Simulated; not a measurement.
**SiO2, pressure series**

The reference is SiO₂ (space group P3_221, No. 154; a = 4.866 Å, c = 5.365 Å).

Cell and atoms are relaxed at each pressure.

Computed with LDA, PAW, 420 eV (spin-orbit coupling left out).

```json
[
 {"case": "base", "band gap": "5.83 eV", "c/a ratio": "1.103", "shortest interatomic distance": "1.608 Å"},
 {"case": "pressure −2 GPa", "band gap": "(withheld)", "c/a ratio": "(withheld)", "shortest interatomic distance": "1.610 Å"},
 {"case": "pressure −1 GPa", "band gap": "5.73 eV", "c/a ratio": "1.100", "shortest interatomic distance": "1.609 Å"},
 {"case": "pressure 0.9 GPa", "band gap": "5.91 eV", "c/a ratio": "1.105", "shortest interatomic distance": "1.607 Å"},
 {"case": "pressure 2.1 GPa", "band gap": "6.00 eV", "c/a ratio": "1.110", "shortest interatomic distance": "1.606 Å"},
 {"case": "pressure 4.5 GPa", "band gap": "6.17 eV", "c/a ratio": "1.118", "shortest interatomic distance": "1.603 Å"},
 {"case": "pressure 30 GPa", "band gap": "6.93 eV", "c/a ratio": "1.196", "shortest interatomic distance": "1.586 Å"}
]
```

Problem. What belongs in the blanks?

Solution. 
- pressure −2 GPa, band gap: 5.60 eV
- pressure −2 GPa, c/a ratio: 1.096

Load acts through the strain it causes; cell and atoms are relaxed under it. Whether these cells are dynamically stable was not tested. No other phases were tried under pressure.
